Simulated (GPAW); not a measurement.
**How a calculation on Sc3In (P6_3/mmc, 8 atoms in the cell) responds to its settings**

```
Sc3In
1.0
    6.42293     0.00000     0.00000
   -3.21146     5.56242     0.00000
    0.00000     0.00000     5.18455
Sc In
6 2
Cartesian
  4.81398   0.92892   1.29614
  1.60252   4.63349   3.88842
  3.21146   3.70457   1.29614
 -1.60252   4.63349   3.88842
  1.60894   0.92892   1.29614
  0.00000   1.85785   3.88842
  0.00000   3.70828   1.29614
  3.21147   1.85414   3.88842
```

Base run A: PBEsol, GPAW PAW datasets PBEsol (made by gpaw-setup) in GPAW, self-consistent single point, with no starting magnetic moments (Sc3In is a weak itinerant ferromagnet at low temperature; that state was not tried here).

Its settings: mode = pw; ecut = 800 eV; xc = PBEsol; kpts = 3 3 3; mesh shift (steps) = 0 0 0; occupations.name = methfessel-paxton; occupations.width = 0.2 eV; occupations.order = 1; nbands = -16; convergence.forces = 0.001 eV/Å; symmetry.symmorphic = false; symmetry.tolerance = 0.0005; maxiter = 100.

The starting cell comes from a database of published, mostly measured structures (it also holds non-ambient and calculated ones), without a prior relaxation at this level. Its lattice was rescaled by a random factor within 2.5 % of one. Without a gap this mesh is coarse (it stands for a supercell whose shortest vector is 16 Å).

ΔF is the free energy per atom less that of run A. 

Runs B and C sample the zone with a single k-point, and D and E with a 2 2 2 mesh, far too few for so small a metallic cell. The k-points column counts only those left after symmetry.

```json
[
 {"run": "A", "kpts, kpts_shift": "3 3 3, 0 0 0", "ΔF (meV/atom)": "0.00", "pressure (GPa)": "-2.41", "largest force (eV/Å)": "0.123", "k-points": "6"},
 {"run": "B", "kpts, kpts_shift": "1 1 1, 0 0 0", "ΔF (meV/atom)": "158.1", "pressure (GPa)": "-1.99", "largest force (eV/Å)": "0.439", "k-points": "1"},
 {"run": "C", "kpts, kpts_shift": "1 1 1, 0.5 0.5 0.5", "ΔF (meV/atom)": "-73.3", "pressure (GPa)": "-0.96", "largest force (eV/Å)": "0.282", "k-points": "1"},
 {"run": "D", "kpts, kpts_shift": "2 2 2, 0 0 0", "ΔF (meV/atom)": "3.0", "pressure (GPa)": "-1.99", "largest force (eV/Å)": "0.385", "k-points": "4"},
 {"run": "E", "kpts, kpts_shift": "2 2 2, 0.5 0.5 0.5", "ΔF (meV/atom)": "-18.5", "pressure (GPa)": "-2.71", "largest force (eV/Å)": "0.044", "k-points": "2"},
 {"run": "F", "kpts, kpts_shift": "3 3 3, 0.5 0.5 0.5", "ΔF (meV/atom)": "3.9", "pressure (GPa)": "-2.30", "largest force (eV/Å)": "0.119", "k-points": "8"},
 {"run": "G", "kpts, kpts_shift": "3 3 3, 0 0 0.5", "ΔF (meV/atom)": "7.1", "pressure (GPa)": "-2.40", "largest force (eV/Å)": "0.153", "k-points": "6"}
]
```

Run B against A: The free energy goes up by 158 meV/atom, the pressure goes from -2.41 to -1.99 GPa and the largest force goes from 0.123 to 0.439 eV/Å.

Run F against A: The free energy rises by 3.9 meV/atom, the pressure goes from -2.41 to -2.30 GPa and the largest force hardly changes (0.123 to 0.119 eV/Å).

Run C against A: The free energy falls by 73.3 meV/atom, the pressure goes from -2.41 to -0.96 GPa and the largest force goes from 0.123 to 0.282 eV/Å.
